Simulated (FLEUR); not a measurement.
A self-consistent single point of La3Al (Pm-3m, 4 atoms in the cell) with FLEUR.

Computed with FLEUR with PBEsol, all-electron FLAPW (FLEUR), scalar-relativistic valence with spin-orbit coupling in second variation.

```
La3Al
1.0
    4.97745     0.00000     0.00000
    0.00000     4.97745     0.00000
    0.00000     0.00000     4.97745
La Al
3 1
Direct
  0.00000   0.50000   0.50000
  0.50000   0.00000   0.50000
  0.50000   0.50000   0.00000
  0.00000   0.00000   0.00000
```

Reference input (self-consistent single point, DFT, PBEsol, all-electron FLAPW (FLEUR), scalar-relativistic valence): Kmax = 3.8 1/bohr; GmaxXC = 13.3 1/bohr; xcFunctional = PBEs; jspins = 1; l_soc = F; mode = gauss; fermiSmearingEnergy = 0.00734986 Htr; mesh (inpgen div1-3) = 9 9 9; inpgen gamma flag = false; Gmax = 13.3 1/bohr; numbands = 0; maxIterBroyd = 15. This run's input differs from it in these lines:

```diff
@@ -18,2 +18,3 @@
 &kpt div1=9 div2=9 div3=9 /
+&soc 0.0 0.0 /
 &end /
@@ -31,5 +32,5 @@
       <magnetism jspins="1"/>
-      <soc l_soc="F" theta="0.0" phi="0.0" spav="F"/>
+      <soc l_soc="T" theta="0.0" phi="0.0" spav="F"/>
       <expertModes spex="0" secvar="F"/>
-      <geometryOptimization l_f="T" forcealpha="1.0" forcemix="BFGS" epsdisp="0.00001" epsforce="0.00001"/>
+      <geometryOptimization l_f="F" forcealpha="1.0" forcemix="BFGS" epsdisp="0.00001" epsforce="0.00001"/>
       <ldaU l_linMix="F" mixParam="0.05" spinf="1.0"/>
@@ -82,2 +83,5 @@
          <relPos label="                   2">1.000/2.000 .0000000000 1.000/2.000</relPos>
+         <force calculate="T" relaxXYZ="TTT"/>
+      </atomGroup>
+      <atomGroup species="Lanthanum (La)">
          <relPos label="                   3">1.000/2.000 1.000/2.000 .0000000000</relPos>
```

The program printed (abridged):

```
 Iteration:     1   Distance:       3.95707717 me/bohr^3
 Iteration:     2   Distance:       3.73394191 me/bohr^3
 Iteration:     3   Distance:       1.41852787 me/bohr^3
 Iteration:     4   Distance:       0.35707936 me/bohr^3
 Iteration:     5   Distance:       0.26573658 me/bohr^3
   [... 5 lines left out ...]
 Iteration:    11   Distance:       0.00066932 me/bohr^3
 Iteration:    12   Distance:       0.00009556 me/bohr^3
 Iteration:    13   Distance:       0.00005597 me/bohr^3
 Iteration:    14   Distance:       0.00000748 me/bohr^3
 Run finished successfully
 Stop message:
   all done

[file out, last iteration]
             iter=     14
[...]
          total density-effective poten   -4.3350851969E+04
          total charge density-energy d   -6.2069864169E+02
 Updated energy parameters for spin:           1
[...]
 fermi energy and band-weighting factors:
   [... 11 lines left out ...]

[...]
FERMIE:
          first approx. to ef    (T=0)  :   0.367088 htr   (energy of the highest occ. eigenvalue)
          number of occ. states  (T=0)  :       3794
          first approx. to seigv (T=0)  : -10.735652 htr
          sum of weights of occ. states :  36.008230
          sum of semicore charge        :   0.000000 e
          fermi energy=   0.36714 har   work function=  -9.99029 ev
          number of valence electrons=  72.00000
   [... lines left out ...]
     k-point=   10
     k-point=   11
     k-point=   12
     k-point=   13
     k-point=   14
     k-point=   15
     k-point=   16
     k-point=   17
     k-point=   18
     k-point=   19
     k-point=   20
     k-point=   21
     k-point=   22
     k-point=   23
     k-point=   24
     k-point=   25
     k-point=   26
     k-point=   27
     k-point=   28
     k-point=   29
     k-point=   30
     k-point=   31
     k-point=   32
```

The run converged in 14 iterations. 

The starting cell comes from a database of computed structures (which also holds hypothetical and non-ambient phases and stackings), without a prior relaxation at this level. Values depend on the basis (sphere radii, cutoffs, local orbitals), which need not be converged.

Cost on one core of a shared machine: roughly 6 min.
